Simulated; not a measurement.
We consider DyC2 (I4/mmm, No. 139; structure not from a measured cell), described by PBEsol (plane waves, PAW).

Settings: plane-wave cutoff 500 eV, 16×16×16 k mesh, Fermi–Dirac smearing 0.05 eV, spin-polarised start, scalar-relativistic PAW data made under PBE.

Cell (relaxed at this level):

DyC2 has the tetragonal space group I4/mmm (No. 139), Pearson symbol tI6. Cell: a = 3.6176 Å, b = 3.6176 Å, c = 6.1404 Å, α = 90.00°, β = 90.00°, γ = 90.00°. Dy on 2a has 2 C at 2.422 Å and 8 C at 2.639 Å. C on 4e is surrounded by 1 C at 1.297 Å and 1 Dy at 2.422 Å and 4 Dy at 2.639 Å. (Neighbours: up to the widest gap in distance over summed covalent radii, below 1.35, at either atom; cation-cation and far metal-metal contacts left out.)
(The calculation used a cell of 3 atoms; values per cell refer to that cell.)

### Question
Give the computed magnetic moment (largest site, within a sphere).

### Answer

- magnetic moment (largest site, within a sphere) = 4.69 μB

The run finds no gap.

Note: the magnetic order was assumed, not searched for or taken from measurement; the relaxation could not lower the start's symmetry, so the cell can be a saddle point above a distorted one; the 4f shell is treated without U or exact exchange, so its levels and filling can be wrong.

Moments are spin moments.

Spin–orbit coupling is not included.

Computed values are for the static lattice.

It cost around 8 core-minutes (rough) of CPU time.
